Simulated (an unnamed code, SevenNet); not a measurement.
For CdI2 (P3m1, No. 156, 9 atoms in the cell; start mp-570437; a stacking of three I–Cd–I layers, one of many possible for CdI2), the machine-learned potential SevenNet-0 (trained on PBE and PBE+U data) gives:

```
Quantity                Value
-------------------  --------
lattice parameter a   4.337 Å
lattice parameter c  23.377 Å
```

**Question.** What does PBE-D3(BJ) (unnamed code, PAW) give for the same quantities?

**Answer.** 
- lattice constant a: 4.242 Å (shrinks by 2.2 %)
- lattice parameter c: 20.475 Å (falls by 12 %)

Changes are worked out from the printed values.

Unless a cell is named, each level is at its own relaxed cell (SevenNet-0 42.31, PBE-D3(BJ) 35.45 Å³/atom).

Caveats: SevenNet-0 learnt from PBE and PBE+U data without a dispersion correction, and keeps the same layers and stacking but with a wider gap between them, hence the longer c; the relaxation could not lower the start's symmetry, so the cell can be a saddle point above a distorted one (SevenNet-0, PBE-D3(BJ)). The unnamed code's density-functional and Hartree–Fock values are scalar-relativistic unless marked +SOC, with PAW data made under PBE.

A start named mp-… is a Materials Project structure, which need not be a measured phase.
